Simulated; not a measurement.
**A Pt vacancy (surface) in a 3x3 cell of the 1x1 (111) surface of fcc Pt**

All values below come from PBE (plane waves to 420 eV, PAW).

Model: 35-atom slab, 6.9 Å thick at the start (thin: gaps and levels are the slab's own), 4x4x1 mesh, Fermi-Dirac 0.1 eV, dipole correction, 9 atoms held, the rest relaxed; symmetry of the start imposed; no spin, no spin-orbit, no U.

```
Quantity                                                                                Value
----------------------------------------------------------------------------------  ---------
formation energy against fcc Pt                                                       1.32 eV
work function of the top face                                                         5.60 eV
change of the work function                                                         -0.078 eV
change of the step from the bottom to the top vacuum level, against the clean slab  -0.099 eV
energy released by relaxation                                                         0.17 eV
largest move of a host atom                                                            0.10 Å
```
